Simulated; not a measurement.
Defect migration in fcc Al: Ag-vacancy pair (Ag on one host Al site, one Al site vacant), neutral cell. The step: Ag and the vacancy change places (Ag-vacancy distance between ideal sites 2.86 Å throughout); the atom moves 2.67 Å along (0.00, 0.47, 0.47) of the unit cell; the moving atom starts with neighbours 4 Al at 2.82, 2 Al at 2.87, 4 Al at 2.91, Al at 2.97 Å and ends with 4 Al at 2.82, 2 Al at 2.87, 4 Al at 2.91, Al at 2.97 Å. A PBE band (plane-wave PAW, a 3×3×3 k-point mesh shifted by half a step, 32 host sites, 17 SCF runs with any check of the saddle's order, static, no finite-size correction) gives a forward barrier of 0.41 eV. The saddle point's order was not checked, and it lies on a symmetry element of the cell, where a band can be held. Forms of the defect that were not tried may lie lower.

Single points at the band's start and saddle point can refine it. Rough cost of one point, in units of the band's mean SCF on the same machine:

```csv
Level,Cost of one point
"PBE, a 5×5×5 k-point mesh shifted by half a step",about 4
"r2SCAN at 500 eV, a 3×3×3 k-point mesh shifted by half a step",under 2
```

Problem. Which of these move the barrier by more than 0.1 eV, and how far does each move it?

Solution. Not one does. PBE, a 5×5×5 k-point mesh shifted by half a step: +0.03 eV; r2SCAN at 500 eV, a 3×3×3 k-point mesh shifted by half a step: +0.03 eV. Each functional is compared with PBE at the same k-points.

The program is an electronic-structure code.
